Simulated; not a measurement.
Start from Al in the fcc (Cu type) structure (space group Fm-3m, No. 225; relaxed with 0.1 eV smearing).

```xyz
1
Lattice="0.0000 2.0206 2.0206 2.0206 0.0000 2.0206 2.0206 2.0206 0.0000" Properties=species:S:1:pos:R:3 pbc="T T T"
Al     0.0000     0.0000     0.0000
```

Cartesian axes are those of the cell as printed.

Calculations: PBE, PAW, 420 eV (no SOC).

Before the change:

```
Property    Value
--------  -------
Pressure  0.0 GPa
```

Perturbation: tensile biaxial strain of 1.25 % in the plane normal to [111], as in epitaxy on a mismatched substrate; the out-of-plane cell vector and the atoms relax.

Problem. How does this affect the out-of-plane strain?

Solution. The out-of-plane strain comes out as -1.26 %.

Problem. What does the calculation give for the pressure after the change?

Solution. The pressure (mean of the normal stresses, compression positive) goes from zero to -0.9 GPa.

Stability against distortions was not tested.
